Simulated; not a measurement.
A 121-atom cell of F interstitial in corundum, charge +1, off equilibrium (a step of a relaxation). These are PBE, PAW (plane waves to 420 eV) values and carry that method's errors. 2×2×2 Γ-centred k-points, no spin polarisation. The relaxation began from the geometry relaxed at the charge before, with small random moves. Other starts of this defect can end lower.

```
121
Lattice="9.618 0.000 0.000 -4.809 8.329 0.000 0.000 0.000 13.125" Properties=species:S:1:pos:R:3 pbc="T T T"
Al    -0.002     0.019     1.944
Al    -0.015     0.011     4.640
Al     0.001    -0.005     8.494
Al    -0.007    -0.027    11.159
Al     0.003     2.790     0.234
Al    -0.022     2.793     4.141
Al    -0.009     2.774     6.813
Al     0.003     2.753    10.665
Al     2.351     1.353     2.501
Al     2.392     1.387     6.332
Al     2.405     1.381     8.981
Al     2.397     1.322    12.737
O     -0.734     1.298     3.273
O     -1.657     2.877     9.836
O     -0.725     1.488    12.023
O     -1.484     2.781     5.466
O      1.444    -0.002     3.295
O      0.739     1.251     9.833
O      0.737     1.515     5.453
O     -0.727     4.047    12.029
O      1.664     0.109     7.652
O      0.978     1.398     1.076
O      1.470     2.743    11.972
O      0.722     4.058     5.471
O      3.169     0.065     1.128
O      1.661     2.659     7.647
O      3.337    -0.012     9.832
O      1.669     2.919     3.274
O      3.875     1.383     7.649
O      3.357     2.178     1.068
Al    -2.444     4.158     1.933
Al    -2.420     4.168     4.633
Al    -2.401     4.159     8.485
Al    -2.386     4.155    11.159
Al    -2.434     6.900     0.204
Al    -2.431     6.944     4.160
Al    -2.407     6.942     6.817
Al    -2.391     6.912    10.649
Al    -0.093     5.601     2.470
Al    -0.011     5.560     6.328
Al     0.006     5.548     8.988
Al    -0.012     5.553    12.887
O     -3.163     5.445     3.286
O     -4.069     7.039     9.838
O     -3.135     5.647    12.017
O     -3.890     6.947     5.472
O     -0.968     4.178     3.296
O     -1.651     5.420     9.838
O     -1.676     5.671     5.468
O     -3.144     8.169    12.003
O     -0.733     4.275     7.655
O     -1.533     5.583     1.115
O     -0.935     6.939    12.029
O     -1.684     8.225     5.470
O      0.602     4.332     1.176
O     -0.738     6.826     7.657
O      0.930     4.158     9.838
O     -0.768     7.088     3.304
O      1.470     5.549     7.655
O      0.720     6.840     1.081
Al     4.848    -0.013     1.967
Al     4.798     0.011     4.652
Al     4.806    -0.003     8.487
Al     4.830    -0.029    11.144
Al     4.929     2.734     0.134
Al     4.791     2.791     4.145
Al     4.805     2.777     6.819
Al     4.818     2.778    10.610
Al     7.217     1.410     2.440
Al     7.205     1.398     6.322
Al     7.218     1.378     8.985
Al     7.250     1.371    12.858
O      4.051     1.282     3.285
O      3.137     2.876     9.832
O      4.099     1.475    11.969
O      3.328     2.771     5.470
O      6.278     0.024     3.290
O      5.554     1.260     9.824
O      5.535     1.511     5.471
O      4.133     4.037    11.948
O      6.473     0.115     7.656
O      5.771     1.358     1.073
O      6.325     2.743    11.995
O      5.525     4.059     5.460
O      7.963     0.150     1.087
O      6.477     2.661     7.645
O      8.147    -0.009     9.844
O      6.441     2.901     3.265
O      8.685     1.382     7.652
O      7.947     2.669     1.088
Al     2.279     4.370     2.158
Al     2.404     4.169     4.713
Al     2.398     4.157     8.508
Al     2.400     4.165    11.162
Al     2.404     6.986     0.248
Al     2.392     6.990     4.177
Al     2.398     6.945     6.832
Al     2.415     6.916    10.677
Al     4.809     5.595     2.457
Al     4.803     5.557     6.330
Al     4.813     5.546     8.982
Al     4.814     5.536    12.853
O      1.585     5.517     3.357
O      0.747     7.041     9.841
O      1.684     5.647    12.063
O      0.921     6.959     5.489
O      3.831     4.198     3.277
O      3.150     5.431     9.834
O      3.131     5.683     5.478
O      1.678     8.201    12.025
O      4.064     4.275     7.649
O      3.338     5.713     1.193
O      3.875     6.927    12.033
O      3.135     8.231     5.479
O      5.477     4.261     1.082
O      4.071     6.830     7.656
O      5.766     4.157     9.813
O      4.055     7.079     3.301
O      6.281     5.551     7.649
O      5.552     6.846     1.099
F      2.728     3.678     0.636
```

Problem. Which atoms (counted from 1) feel the largest forces, and how much energy is released by the end of this relaxation?

Solution. 
```tsv
atom	Fx	Fy	Fz	size (eV/Å)
Al91	-0.24	0.74	-0.10	0.79
O30	-0.41	-0.26	-0.55	0.73
F121	0.49	-0.29	0.31	0.65
```
Relaxation lowers the energy by 1.67 eV.
